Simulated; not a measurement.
**Pressure series in ZrSiO4**

Base system: ZrSiO4 (space group I4_1/amd, No. 141).

```xyz
12
Lattice="-3.3116 3.3116 2.9945 3.3116 -3.3116 2.9945 3.3116 3.3116 -2.9945" Properties=species:S:1:pos:R:3 pbc="T T T"
O      3.3116     2.0926    -1.0727
O      3.3116     1.2190     2.5699
O      3.3116    -1.2190     2.5699
O      0.0000     1.2190     1.9219
O      1.2190     0.0000     4.0672
O      4.5306     0.0000     0.4246
O      2.0926     0.0000     0.4246
O      2.0926     3.3116     1.0727
Si     0.0000     0.0000     2.9945
Si     3.3116     0.0000     1.4973
Zr     0.0000     3.3116     1.4973
Zr     0.0000     0.0000     0.0000
```

Cell and atoms are relaxed at each pressure.

Calculations: r2SCAN, PAW, 500 eV (no SOC), earlier PAW set.

```tsv
change	smallest direct gap	band gap	shortest interatomic distance	gap character
base	5.46 eV	5.25 eV	1.624 Å	indirect, Γ → P–N (33 % along)
pressure −1 GPa	5.43 eV	5.22 eV	1.625 Å	indirect, Γ → P–N (33 % along)
pressure 3 GPa	5.56 eV	5.33 eV	1.619 Å	indirect, Γ → P–N (33 % along)
pressure 7 GPa	5.69 eV	5.43 eV	1.613 Å	indirect, Γ → P–N (33 % along)
pressure 15 GPa	5.91 eV	5.62 eV	1.601 Å	indirect, Γ → P–N (33 % along)
pressure 50 GPa	6.53 eV	6.19 eV	1.561 Å	–
pressure 100 GPa	7.04 eV	6.61 eV	1.519 Å	indirect, N → Γ–X (83 % along)
```

Load acts through the strain it causes; cell and atoms are relaxed under it. No phonon test of stability was made. No other phases were tried under pressure.
